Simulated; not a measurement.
## Smallest direct gap on the k points sampled of antifluorite Li2Te at several levels of theory

No measured value is used here.

```json
[
 {"level (code)": "LDA", "value (eV)": "2.97"},
 {"level (code)": "LDA+SOC", "value (eV)": "?"},
 {"level (code)": "PBE", "value (eV)": "3.15"},
 {"level (code)": "PBE+SOC", "value (eV)": "?"},
 {"level (code)": "PBEsol", "value (eV)": "3.01"},
 {"level (code)": "PBEsol+SOC", "value (eV)": "2.74"},
 {"level (code)": "RPBE", "value (eV)": "?"},
 {"level (code)": "r²SCAN+SOC", "value (eV)": "3.56"},
 {"level (code)": "B3LYP (VWN-RPA form)", "value (eV)": "4.54"},
 {"level (code)": "HSE06", "value (eV)": "3.97"},
 {"level (code)": "r²SCAN0", "value (eV)": "4.99"},
 {"level (code)": "Hartree–Fock", "value (eV)": "?"}
]
```

Task: Complete the blanks.

Result: 
- LDA+SOC, value (eV): 2.70
- PBE+SOC, value (eV): 2.88
- RPBE, value (eV): 3.30
- Hartree–Fock, value (eV): 9.64

Computed values are for a static lattice. Levels without +SOC have no spin–orbit coupling; where heavier elements are present it shifts gaps, mostly down, and can invert bands.  Values are at the measured cell. Cutoffs and k meshes differ between the levels. The program's density-functional and Hartree–Fock values are scalar-relativistic unless marked +SOC, with PAW data made under PBE.
